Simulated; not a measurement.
Do energy and pressure agree? Two volumes of Ru (P-3m1, 2 atoms in the cell)

```
CELL_PARAMETERS angstrom
      1.35093    -2.33989     0.00000
      1.35093     2.33989     0.00000
      0.00000     0.00000     4.26716
ATOMIC_POSITIONS crystal
  Ru 0.33333 0.66667 0.26172
  Ru 0.66667 0.33333 0.75000
```

Method of the run: PBE (plane waves, PAW).

Settings: basis.ecutwfc = 74.2 Ry; kpoints.mp_grid.grid = 14 14 8; hamiltonian.xc = pbe; hamiltonian.pseudopotentials = {kind: paw} (the program's default PAW files); scf.occupations.method = fermi_dirac; scf.occupations.width = 0.0073 Ry. This cutoff ends a ladder whose last two steps agree within 1 meV/atom.

The second cell is the first with its lattice scaled by 0.98, at the same fractional positions.

The starting cell has typed, rounded lattice constants, without a prior relaxation at this level. Its lattice was rescaled by up to half a per cent. One atom was moved a little off its site on purpose. Spin polarisation is off. The program's pressure includes its estimate of the finite-basis (Pulay) stress.

| cell | volume (Å³/atom) | pressure (GPa) | F less the first cell's (meV/atom) |
|---|---|---|---|
| first | 13.4886 | 7.37 | 0.00 |
| second | 12.6954 | 31.53 | ? |

Problem. Estimate the energy of the second cell from the pressures, and the bulk modulus between the two volumes.

Solution. With P = −dF/dV, the trapezoid gives ΔF ≈ −(P₁ + P₂)/2 · ΔV = −(19.450 GPa) · (-0.7932 Å³) = 96.29 meV/atom (1 eV/Å³ = 160.22 GPa). The modulus at fixed fractional positions is B = −ΔP/Δln V = 399 GPa, a mean over the interval; zero pressure lies outside it, so this is not the modulus at equilibrium. P(V) is curved, so the trapezoid lies high by about |ΔV|³·B·(1 + B′)/(12·V̄²) = 3.02 meV/atom for an assumed B′ = 4, which leaves 93.27 meV/atom. The runs gave 92.96 meV/atom, a miss of 0.31 meV/atom. Cases were kept where this miss is small, so the page shows the method and is no test of it.

Left out of this page: 15 runs of the series outside the window shown, repeating another row's setting, or not comparable.

Keys are those of the program.
